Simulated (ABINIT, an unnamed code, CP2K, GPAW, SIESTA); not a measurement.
# Y2CN2O2 (P-3m1, 7 atoms in the cell) computed with different codes at matched settings

Band-structure calculation.

```
Y2C(NO)2
1.0
    3.66940     0.00000     0.00000
   -1.83470     3.17779     0.00000
    0.00000     0.00000     8.10351
Y C N O
2 1 2 2
Direct
  0.33333   0.66667   0.67752
  0.66667   0.33333   0.32248
  0.00000   0.00000   0.00000
  0.00000   0.00000   0.15015
  0.00000   0.00000   0.84985
  0.33333   0.66667   0.39666
  0.66667   0.33333   0.60334
```

Shared settings, as the unnamed code writes them: kpoints.mp_grid.grid = 7 7 3; scf.occupations.method = fixed. Potentials and cutoffs stand in the table.

```tsv
code	model	gap along the path (eV)	smallest direct gap (eV)	cutoff
CP2K	PBEsol, GPW, DZVP-MOLOPT-SR-GTH basis, GTH-PBE potentials (GTH_POTENTIALS)	3.89	3.89	grid 500 Ry
GPAW	PBEsol, GPAW PAW datasets PBEsol (made by gpaw-setup)	3.94	3.94	900 eV
ABINIT	PBEsol, norm-conserving pseudopotentials (PseudoDojo nc-sr-04 PBEsol standard)	3.94	3.94	1143 eV
unnamed code	PBEsol, PAW files made with PBE	3.93	3.93	420 eV
SIESTA	GGA PBEsol, numerical atomic orbitals DZP, PseudoDojo PBEsol standard norm-conserving potentials (rewritten from UPF to PSML)	4.01	4.01	grid 350 Ry
```

The spread over the programs that give each value: gap along the path within 0.12 eV; smallest direct gap within 0.12 eV.

CP2K and SIESTA use small atom-centred bases, whose incompleteness enters pressures, forces and empty levels differently from a plane-wave cutoff.

The starting cell comes from a database of computed structures (which also holds hypothetical and non-ambient phases and stackings), without a prior relaxation at this level. Its lattice was rescaled by a random factor within 2.5 % of one.

Left out of this page: Quantum ESPRESSO (not drawn, or without a comparable value).

Keys are those of the unnamed code.
